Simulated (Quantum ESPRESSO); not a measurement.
**Habitual settings against a tight run: CaZn2P2 (P-3m1, 5 atoms in the cell)**

Self-consistent single point.

```xyz
5
Lattice="4.0415 0.0000 0.0000 -2.0208 3.5001 0.0000 0.0000 0.0000 6.8572" Properties=species:S:1:pos:R:3 pbc="T T T"
Ca     0.0000     0.0000     0.0000
Zn     0.0000     2.3334     4.3425
Zn     2.0208     1.1667     2.5147
P      2.0208     1.1667     5.0486
P      0.0000     2.3334     1.8086
```

Computed with PBEsol, GBRV 1.5 ultrasoft (PBESOL) pseudopotentials (plane waves; Quantum ESPRESSO 7.5).

Base settings: ecutwfc = 50 Ry; ecutrho = 250 Ry; occupations = fixed; potentials = {Ca: ca_pbesol_v1.uspp.F.UPF, Zn: zn_pbesol_v1.uspp.F.UPF, P: p_pbesol_v1.5.uspp.F.UPF}; K_POINTS = automatic 5 5 3 0 0 0; nbnd = 32; conv_thr = 1e-10 Ry.

Tight run (finer mesh or higher cutoff; not a proven limit): ecutwfc: 50 Ry → 70 Ry; ecutrho: 250 Ry → 350 Ry; conv_thr: 1e-10 Ry → 7.3e-11 Ry; K_POINTS: automatic 5 5 3 0 0 0 → automatic 7 7 5 0 0 0. It gave top of the valence band (on the code's own zero) 8.99 eV; gap on the k-point mesh 0.83 eV; pressure -3.35 GPa; largest force (vector length) 0.007 eV/Å.

Quick runs, as changes from the base:
- A: the base itself
- B: ecutwfc: 50 Ry → 25 Ry; ecutrho: 250 Ry → 125 Ry; conv_thr: 1e-10 Ry → 7.3e-05 Ry; K_POINTS: automatic 5 5 3 0 0 0 → automatic 2 2 2 0 0 0
- C: ecutwfc: 50 Ry → 30 Ry; ecutrho: 250 Ry → 150 Ry; K_POINTS: automatic 5 5 3 0 0 0 → automatic 6 6 6 1 1 1
- D: occupations: fixed → smearing; nbnd: 32 → default; K_POINTS: automatic 5 5 3 0 0 0 → automatic 4 4 4 1 1 1; smearing: default → gaussian; degauss: default → 0.019992 Ry
- E: ecutwfc: 50 Ry → 35 Ry; ecutrho: 250 Ry → 175 Ry; K_POINTS: automatic 5 5 3 0 0 0 → automatic 4 4 4 1 1 1

Dashes: pressure of B, not trusted under this conv_thr with d or f elements; time of B, under 30 s.

Gaps are read on each run's own mesh, which may miss the band edges.

The count of work is k-points × plane waves × bands × iterations; it is no time. Core times come from one kind of shared machine and are given to one figure; runs under 30 s give none.

The starting cell comes from a database of computed structures (which also holds hypothetical and non-ambient phases and stackings), without a prior relaxation at this level. Its lattice was rescaled by a random factor within 2.5 % of one. In the base run, with a pressure of about -3 GPa the cell is away from its equilibrium volume at this level.

```
run  energy less tight (meV/atom)  pressure less tight (GPa)  largest miss in a force vector (eV/Å)  gap on the mesh less tight (eV)  count of work / tight  core time / tight (rough)
---  ----------------------------  -------------------------  -------------------------------------  -------------------------------  ---------------------  -------------------------
A                            13.2                      -0.07                                  0.011                            0.045                   0.23                        0.3
B                          2650.9                          –                                  0.329                           -0.182                  0.015                          –
C                           311.2                     -21.85                                  0.016                            0.174                   0.56                        0.5
D                            -2.7                      -0.13                                  0.015                            0.414                   0.42                        0.4
E                            24.4                      -2.44                                  0.013                            0.414                   0.22                        0.3
```

Among the runs at the tight run's level, the energy misses run from 2.7 to 2650.9 meV/atom.

Left out of this page: 1 run of the series outside the window shown, repeating another row's setting, or not comparable.
